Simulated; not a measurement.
Partial pair distribution functions of a relaxed model of amorphous Si24C40, broadened by 0.06 Å; density 3.00 g/cm³. These are PBE, scalar-relativistic without spin-orbit coupling (plane waves to 420 eV, PAW) values and carry that method's errors.

A CHGNet melt-quench gave the starting glass, which DFT then relaxed. The hot cell started wider than the set density and was brought back towards it in steps. It is the lowest in DFT energy of 2 quenches. It is a model cell: composition and starting density were chosen by hand, and all elements were melted together. No dispersion term was used. A short ab initio anneal came between quench and relaxation. Its density started from a set value of 3.00 and ended at 3.00 g/cm³. The quench (nominally 430 K/ps over its main leg) was far faster than any real one, so the model tends to hold more defects than a real film. A cell of this size samples the disorder only roughly. The volume was held where the preparation left it and the shape relaxed, at a PBE pressure of 0.7 GPa. Stress components on the final sampling reach 1.0 GPa. On a 2×2×2 Γ-centred mesh force components of up to 0.29 eV/Å stay, since the relaxation ran on one k-point at (1/4, 1/4, 1/4).

| r (Å) | g Si-C | g C-C | g Si-Si |
|---|---|---|---|
| 1.20 | 0.00 | 0.01 | 0.00 |
| 1.30 | 0.00 | 0.35 | 0.00 |
| 1.40 | 0.00 | 2.38 | 0.00 |
| 1.50 | 0.00 | 3.74 | 0.00 |
| 1.60 | 0.00 | 2.12 | 0.00 |
| 1.70 | 0.16 | 0.41 | 0.00 |
| 1.80 | 2.06 | 0.01 | 0.00 |
| 1.90 | 5.54 | 0.00 | 0.00 |
| 2.00 | 3.54 | 0.00 | 0.00 |
| 2.10 | 0.93 | 0.00 | 0.00 |
| 2.20 | 0.18 | 0.08 | 0.12 |
| 2.30 | 0.12 | 0.25 | 0.76 |
| 2.40 | 0.21 | 0.63 | 0.56 |
| 2.50 | 0.29 | 1.18 | 0.57 |
| 2.60 | 0.63 | 1.18 | 0.86 |
| 2.70 | 1.03 | 0.78 | 1.07 |
| 2.80 | 1.10 | 0.92 | 1.60 |
| 2.90 | 0.98 | 1.22 | 1.95 |
| 3.00 | 1.17 | 1.52 | 1.76 |
| 3.10 | 1.18 | 2.24 | 2.04 |
| 3.20 | 1.14 | 1.96 | 1.63 |
| 3.30 | 0.91 | 1.26 | 2.64 |
| 3.40 | 1.02 | 1.28 | 1.82 |
| 3.50 | 0.93 | 1.16 | 0.90 |
| 3.60 | 0.84 | 0.75 | 1.05 |
| 3.70 | 0.96 | 0.72 | 0.64 |
| 3.80 | 1.12 | 0.88 | 0.27 |
| 3.90 | 1.03 | 0.81 | 0.35 |
| 4.00 | 0.82 | 0.71 | 0.54 |
| 4.10 | 0.95 | 0.77 | 0.80 |
| 4.20 | 0.95 | 0.89 | 0.59 |

Within 2.24 Å each Si has 3.62 C neighbours on average.
